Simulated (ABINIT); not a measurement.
Input and output of a self-consistent single point for PNO (I2_12_12_1, 6 atoms in the cell) (ABINIT).

Method: LDA (PW92), norm-conserving pseudopotentials (PseudoDojo nc-sr-04 LDA standard) (plane waves; ABINIT).

The change in words: lattice scaled by 0.98. Reference geometry:
```xyz
6
Lattice="-2.2238 2.3886 3.5022 2.2238 -2.3886 3.5022 2.2238 2.3886 -3.5022" Properties=species:S:1:pos:R:3 pbc="T T T"
P      2.2238     1.1943     2.5274
P      0.0000     1.1943     4.4770
N      0.6317     0.0000     5.2533
N      1.5921     0.0000     1.7511
O      1.1119     1.7813     3.5022
O      1.1119     2.9958     0.0000
```

Reference input (self-consistent single point, DFT, LDA (PW92), plane waves, norm-conserving pseudopotentials (PseudoDojo nc-sr-04 LDA standard)): pseudos = [P.upf, N.upf, O.upf]; ecut = 84 Ry; ixc = 7; occopt = 1; ngkpt = 5 5 5; nshiftk = 1; shiftk = 0 0 0; potentials = PseudoDojo nc-sr-04 LDA standard; nband = 20; kptopt = 1; nstep = 50; toldfe = 1e-09 Ha. This run's input differs from it in these lines:

```diff
@@ -5,5 +5,5 @@
 rprim
-        -4.2023446101    4.5137336809    6.6181704878
-         4.2023446101   -4.5137336809    6.6181704878
-         4.2023446101    4.5137336809   -6.6181704878
+        -4.1182971509    4.4234595742    6.4858065111
+         4.1182971509   -4.4234595742    6.4858065111
+         4.1182971509    4.4234595742   -6.4858065111
 natom 6
@@ -13,8 +13,8 @@
 xcart
-         4.2023446101    2.2568668404    4.7760689142
-         0.0000000000    2.2568668404    8.4602720613
-         1.1938020568   -0.0000000000    9.9272557317
-         3.0085425532    0.0000000000    3.3090852439
-         2.1011723050    3.3661620298    6.6181704878
-         2.1011723050    5.6613053319   -0.0000000000
+         4.1182971509    2.2117297871    4.6805471268
+         0.0000000000    2.2117297871    8.2910658954
+         1.1699258546    0.0000000000    9.7287097666
+         2.9483712963    0.0000000000    3.2429032555
+         2.0591485755    3.2988392120    6.4858065111
+         2.0591485755    5.5480799363    0.0000000000
 ecut 84 Ry
```

The program printed (abridged):

```
--- !BeginCycle
solver: {iscf: 7, nstep: 50, nline: 4, wfoptalg: 0, }
tolerances: {toldfe: 1.00E-09, }
...

     iter   Etot(hartree)      deltaE(h)  residm     vres2
 ETOT  1  -67.326954529472    -6.733E+01 9.198E-02 1.806E+03
 ETOT  2  -67.441598152253    -1.146E-01 2.778E-02 1.443E+03
 ETOT  3  -67.761908199457    -3.203E-01 2.120E-02 7.894E+00
 ETOT  4  -67.763452768936    -1.545E-03 5.355E-03 7.116E-01
 ETOT  5  -67.763558228137    -1.055E-04 4.067E-03 2.474E-01
 ETOT  6  -67.763590689575    -3.246E-05 1.440E-03 2.447E-03
 ETOT  7  -67.763590858519    -1.689E-07 8.354E-04 3.151E-04
 ETOT  8  -67.763590880308    -2.179E-08 4.138E-04 7.980E-06
 ETOT  9  -67.763590881191    -8.833E-10 3.241E-04 1.050E-07
 ETOT 10  -67.763590881204    -1.326E-11 3.548E-04 3.771E-09
 At SCF step   10, etot is converged :
  for the second time, diff in etot=  1.326E-11 < toldfe=  1.000E-09

 Cartesian components of stress tensor (hartree/bohr^3)
  sigma(1 1)= -3.45670907E-04  sigma(3 2)=  0.00000000E+00
  sigma(2 2)= -5.24393137E-04  sigma(3 1)=  0.00000000E+00
  sigma(3 3)= -4.20337167E-04  sigma(2 1)=  0.00000000E+00

 ----iterations are completed or convergence reached----

 reduced coordinates (array xred) for    6 atoms
       0.610830000000      0.860830000000      0.750000000000
       0.889170000000      0.639170000000      0.250000000000
       0.750000000000      0.892039999997      0.142039999997
       0.250000000000      0.607960000003      0.357960000003
       0.872879999999      0.750000000000      0.622879999999
       0.627120000001      0.250000000000      0.877120000001
   [... lines left out ...]
 Fermi (or HOMO) energy (eV) =   2.65223   Average Vxc (eV)= -10.20044
   [... lines left out ...]
total_energy        : -6.77635908812044E+01
total_energy_eV     : -1.84394108320045E+03
band_energy         : -6.97671180073483E+00
...

-Cartesian components of stress tensor (GPa)         [Pressure=  1.2655E+01 GPa]
- sigma(1 1)= -1.01699875E+01  sigma(3 2)=  0.00000000E+00
- sigma(2 2)= -1.54281762E+01  sigma(3 1)=  0.00000000E+00
- sigma(3 3)= -1.23667443E+01  sigma(2 1)=  0.00000000E+00

 Calculation completed.
```

The run converged in 10 iterations. Against the reference run the free energy goes up by 24.1 meV/atom, the pressure goes from -1.41 to 12.65 GPa, the largest force goes from 0.140 to 1.015 eV/Å and the gap on the mesh goes from 5.160 to 5.338 eV.

The starting cell comes from a database of computed structures (which also holds hypothetical and non-ambient phases and stackings), without a prior relaxation at this level. For this run, on top of that: lattice scaled by 0.98. With a pressure of about 13 GPa the cell is away from its equilibrium volume at this level. Forces in this geometry exceed 1 eV/Å.

Cost on one core of a shared machine: roughly 3 min.
